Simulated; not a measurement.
Start of a relaxation of a one-dimensional KF body, 8 atoms a period:

```
CELL_PARAMETERS angstrom
     14.00000     0.00000     0.00000
      0.00000    14.00000     0.00000
      0.00000     0.00000     5.20320
ATOMIC_POSITIONS crystal
  K  0.40709 0.40709 0.00000
  F  0.40709 0.40709 0.50000
  F  0.40709 0.59291 0.00000
  K  0.40709 0.59291 0.50000
  F  0.59291 0.40709 0.00000
  K  0.59291 0.40709 0.50000
  K  0.59291 0.59291 0.00000
  F  0.59291 0.59291 0.50000
```

Calculation: PBE (plane waves to 420 eV, PAW). Mesh 1×1×58. No spin polarisation. Isolated but for its images some 11 Å away. A hypothetical model. Fermi–Dirac width 0.02 eV. Atoms and the period are free.

Task: What does it relax into, and how much energy is released?

Result: The free energy falls by 0.026 eV a period.

```
CELL_PARAMETERS angstrom
     14.00000     0.00000     0.00000
      0.00000    14.00000     0.00000
      0.00000     0.00000     5.12101
ATOMIC_POSITIONS crystal
  K  0.40501 0.40501 0.00000
  F  0.40877 0.40877 0.50000
  F  0.40877 0.59123 0.00000
  K  0.40501 0.59499 0.50000
  F  0.59123 0.40877 0.00000
  K  0.59499 0.40501 0.50000
  K  0.59499 0.59499 0.00000
  F  0.59123 0.59123 0.50000
```
